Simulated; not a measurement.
Cubic perovskite TlCdF₃ was calculated with PBE0 (PAW).

Numerical settings: plane-wave cutoff 460 eV, 6×6×6 k mesh, Fermi–Dirac smearing 0.01 eV, scalar-relativistic PAW data made under PBE.

Cell (measured lattice):

```yaml
crystal:
  lattice:
    - [4.40000, 0.00000, 0.00000]
    - [0.00000, 4.40000, 0.00000]
    - [0.00000, 0.00000, 4.40000]
  atoms:
    - { symbol: Tl, position: [0.00000, 0.00000, 0.00000] }
    - { symbol: Cd, position: [0.50000, 0.50000, 0.50000] }
    - { symbol: F, position: [0.50000, 0.00000, 0.50000] }
    - { symbol: F, position: [0.00000, 0.50000, 0.50000] }
    - { symbol: F, position: [0.50000, 0.50000, 0.00000] }
```

Q: What does this level give for the band gap, smallest direct gap on the k points sampled and Γ–Γ gap?

A: 
* **band gap**: 6.14 eV (on the SCF k mesh)
* **smallest direct gap on the k points sampled**: 6.23 eV
* **Γ–Γ gap**: 9.71 eV

Note: cell and atoms aren't relaxed at this level (pressure 2.0 GPa).

Spin–orbit coupling is not included; with these elements it can move the gap by several tenths of an eV or more.

The computed numbers hold no vibrational or temperature effects.

The result took roughly 2.5 core-minutes.
